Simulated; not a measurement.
We consider wurtzite ZnTe (metastable phase), described by PBEsol (plane waves, PAW).

Run with plane-wave cutoff 520 eV, 12×12×6 k mesh (along the axes of the cell as run), Fermi–Dirac smearing 0.01 eV, scalar-relativistic PAW data made under PBE.

Shape and atoms are relaxed at each volume.

The direct gap at Γ against volume; x = 100 ln(V/27.904 Å³). One gap is withheld.

```
V (Å³/atom)      x  gap (eV)
-----------  -----  --------
26.788       -4.08         ?
27.346       -2.02     1.367
27.904        0.00     1.272
28.462        1.98     1.177
29.020        3.92     1.090
```

Question: Fit a straight line to the rows shown, give the volume deformation potential and predict the withheld gap.

Answer: Means of the 4 rows: x̄ = 0.970, ȳ = 1.2265 eV. Σ(x − x̄)(y − ȳ) = -0.9169 and Σ(x − x̄)² = 19.604, so the slope is -0.0468 eV per unit of x, and dE_g/d ln V = -4.7 eV. At x = -4.08: 1.2265 + (-0.0468) × (-4.08 − (0.970)) = 1.463 eV. The run gives 1.467 eV, 0.004 eV above the line.

Spin–orbit coupling is not included; with these elements it can move the gap by several tenths of an eV or more.

Note: the bulk modulus comes from volumes at which shape and atoms were relaxed.

The program is a code for electronic structure.
